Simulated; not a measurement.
Unnamed-code run on Hf2HC (P1, 4 atoms in the cell): self-consistent single point.

Level of theory: PBEsol, PAW files made with PBE (plane waves; the unnamed code).

The change in words: atoms moved at random. Reference geometry:
```xyz
4
Lattice="1.6456 0.9501 5.1784 -1.6456 0.9501 5.1784 0.0000 -1.9002 5.1784" Properties=species:S:1:pos:R:3 pbc="T T T"
Hf     0.0000     0.0000    11.7360
Hf     0.0000     0.0000     3.7992
H      0.0000     0.0000     0.0000
C      0.0000     0.0000     7.7676
```

Reference input (self-consistent single point, DFT, PBEsol, plane waves, PAW files made with PBE): basis.ecutwfc = 420 eV; kpoints.mp_grid.grid = 11 11 11; hamiltonian.xc = pbesol; hamiltonian.pseudopotentials = {kind: paw} (the program's default PAW files); scf.occupations.method = gaussian; scf.occupations.width = 0.1 eV. This run's input differs from it in these lines:

Unnamed-code input:
```diff
@@ -6,6 +6,6 @@
   atoms:
-    - { symbol: Hf, position: [0.75544700, 0.75544700, 0.75544700] }
-    - { symbol: Hf, position: [0.24455300, 0.24455300, 0.24455300] }
-    - { symbol: H, position: [0.00000000, 0.00000000, 0.00000000] }
-    - { symbol: C, position: [0.50000000, 0.50000000, 0.50000000] }
+    - { symbol: Hf, position: [0.75817000, 0.76335200, 0.74790700] }
+    - { symbol: Hf, position: [0.24496800, 0.24934700, 0.22760100] }
+    - { symbol: H, position: [0.01030500, -0.01629200, 0.01643300] }
+    - { symbol: C, position: [0.48655800, 0.50359400, 0.50806000] }
 basis:
```

Output (repeated stretches shortened):

```
SCF iter   1: F=—  HF=-31464.031468 eV  |F-HF|=—  |Δ(HF+E_count)|=         —  Δρ=7.97e-2  dr2=5.17e0  ethr=3.10e-3  ⟨swp⟩=5.3  Hψ=79018  notcnv=0
all-band conjugate gradients solve this SCF's bands
preconditioner: auto → Kerker (q_TF=auto, 2.802 Å⁻¹)
SCF iter   2: F=—  HF=-31463.034257 eV  |F-HF|=—  |Δ(HF+E_count)|=   9.97e-1  Δρ=3.44e-2  dr2=1.07e0  ethr=3.10e-3  ⟨swp⟩=3.2  Hψ=46726  notcnv=0  defer=1021
   [... lines left out ...]
SCF iter   7: F=—  HF=-31462.754483 eV  |F-HF|=—  |Δ(HF+E_count)|=   3.82e-5  Δρ=2.03e-4  dr2=3.36e-5  ethr=5.59e-7  ⟨swp⟩=2.1  Hψ=41556  notcnv=0  defer=1033
SCF iter   8: F=—  HF=-31462.754477 eV  |F-HF|=—  |Δ(HF+E_count)|=   5.19e-6  Δρ=1.24e-4  dr2=8.13e-6  ethr=5.89e-8  ⟨swp⟩=2.3  Hψ=42604  notcnv=0  defer=1033
SCF iter   9: F=—  HF=-31462.754469 eV  |F-HF|=—  |Δ(HF+E_count)|=   8.55e-6  Δρ=3.40e-5  dr2=2.95e-7  ethr=1.43e-8  ⟨swp⟩=2.1  Hψ=41349  notcnv=0  defer=1033
SCF iter  10: F=-31462.754469 eV  HF=-31462.754469 eV  |F-HF|=4.70e-9  |Δ(HF+E_count)|=   9.63e-8  Δρ=7.33e-6  dr2=1.89e-8  ethr=1.75e-10  ⟨swp⟩=13.7  Hψ=157075  notcnv=0
SCF 1 converged in 10 iterations: F = -31462.754469 eV  dr2 = 1.89e-8
Free energy (F): -31462.754469 eV
Internal energy: -31462.745331 eV  (E = F + TS)
E sigma→0 (E₀):  -31462.749900 eV
Entropy (-TS):   -0.009138 eV (-2.284 meV/atom)
Fermi energy:    18.396246 eV
--- Forces (eV/Å), atoms counted from 1 ---
  atom   1  Hf    -0.15164749    -0.45549478    -0.76020939
  atom   2  Hf    -0.17341048    -0.64393553     0.98027772
  atom   3  H     -0.07901909     0.06653684    -0.12963626
  atom   4  C      0.40408154     1.03287701    -0.09042423
--- Stress (GPa, compression-positive) ---
       -0.082976       0.006539       0.165153
        0.006539       0.574554      -0.987764
        0.165153      -0.987763       0.727078
  P = ⅓ Tr σ = 0.4062 GPa (4.062 kbar)
  The stress holds the Pulay correction. Without it, at fixed plane waves, as pw.x and ABINIT print it: P = 0.2533 GPa
```

The run converged in 10 iterations. Against the reference run the free energy rises by 18.4 meV/atom, the pressure goes from -2.76 to 0.41 GPa and the largest force goes from 0.032 to 1.186 eV/Å.

The starting cell comes from a database of computed structures (which also holds hypothetical and non-ambient phases and stackings), without a prior relaxation at this level. For this run, on top of that: atoms moved at random. Forces in this geometry exceed 1 eV/Å. The unnamed code's pressure includes its estimate of the finite-basis (Pulay) stress.

Cost on one core of a shared machine: roughly 2 min.
